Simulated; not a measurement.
**A computed series for CsPbCl3: response to strain**

Start from CsPbCl3 in the cubic perovskite structure (space group Pm-3m, No. 221; a = 5.7356 Å). Axes: x, y, z lie along the cube axes.

Strains are applied to the cell and any free atomic positions relax.

All numbers come from PBE, PAW, 420 eV (scalar-relativistic without spin-orbit coupling).

Notes on the quantities. energy relative to the base: free energy F.

| uniaxial strain ε_zz (%) | energy relative to the base (meV/atom) |
|---|---|
| -3 | 5.9 |
| -2.4 | 3.7 |
| -1.8 | 2.0 |
| -1.2 | ? |
| -0.6 | 0.2 |
| 0 | 0.0 |

Question: Fit ΔE = Aε² + Bε³ (ε in %) to the rows shown and predict the withheld row.

Answer: Least squares on the printed values gives A = 0.570 and B = -0.029 meV/atom (largest residual 0.0 meV/atom); this predicts 0.9 meV/atom, and the run gives 0.9 meV/atom, in agreement.

No phonon test of stability was made. Many cubic perovskites are stable only at high temperature; tilts and polar distortions were not tested. This is not the structure that CsPbCl3 has at room temperature and ambient pressure.
